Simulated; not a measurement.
An input (DFT with r2SCAN, PAW potentials and a 500 eV plane-wave cutoff, no SOC, earlier PAW set):

Input:
```yaml
crystal:
  lattice:
    - [0, 3.3187963609, 3.3796296954]
    - [3.3796296954, 0, 3.3796296954]
    - [3.3796296954, 3.3187963609, 0]
  atoms:
    - { symbol: In, position: [0, 0, 0] }
    - { symbol: Bi, position: [0.75, 0.75, 0.75] }
basis: { ecutwfc: 500, ecutrho_ratio: 4, xc_grid: 4, fft_grid_basis: typed }
kpoints: { mp_grid: { grid: [12, 12, 12] } }
hamiltonian:
  xc: r2scan
  dispersion: none
  pseudopotentials: { paw: { folder: ./paw }, kind: paw }
scf: { occupations: { method: fermi_dirac, width: 0.05 }, convergence: { dr2_threshold: 0.0000000002 } }
relax: { f_tol: 0.005, max_steps: 50 }
output: { forces: true, stress: true }
checkpoint: { write: state.ck, write_every: 1000 }
```

Q: Which symmetry and how many k-points will the program report, and about how many plane waves at Γ?

A: Space group I-4m2 (ITA 119) with 8 operations, k-points 163 of 1728, and 1909 plane waves at Γ.

Q: And the final pressure?

A: 0.67 GPa (compression positive).

The cells carry an imposed strain or load. Stability against distortions was not tested. The cell was made from InBi in the zinc blende structure (space group F-43m, No. 216; a cell from a computed database, its experimental status unchecked) by this change: uniaxial strain ε_yy = −1.80 %.
